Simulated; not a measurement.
O on the 1x1 (0001) surface of hcp Ru, one in a 3x3 cell, started at the site 'hollow Ru-Ru-Ru over Ru at depth 2.1 Å'

Level of theory: PBE (plane waves to 420 eV, PAW).

Model: 37-atom slab, 6.3 Å thick at the start under the adsorbate (thin: gaps and levels are the slab's own), 4x4x1 mesh, Fermi-Dirac 0.1 eV, dipole correction, 18 atoms held, the rest relaxed; held to the start's symmetry, so lower structures may exist; no spin, no spin-orbit, no U, no dispersion correction. At the end it is bonded to 3 Ru. In PBE it is, or lies within 0.03 eV of, the lowest of the starts that converged.

| Item | Result |
|---|---|
| adsorption energy against ½ O2(g) | -2.88 eV |
| work function of the top face | 5.10 eV |
| change of the work function | 0.11 eV |
| change of the step from the bottom to the top vacuum level, against the clean slab | 0.11 eV |
| energy released by relaxation | 0.59 eV |
| height of the binding atom over the mean of the host atoms within 0.3 Å of the top one | 1.174 Å |
| nearest host atoms of the binding atom | Ru at 1.99 Å, Ru at 1.99 Å, Ru at 1.99 Å |
| largest move of a host atom | 0.10 Å |

A negative adsorption energy means that the adsorbate is more stable on the surface than in its reference.
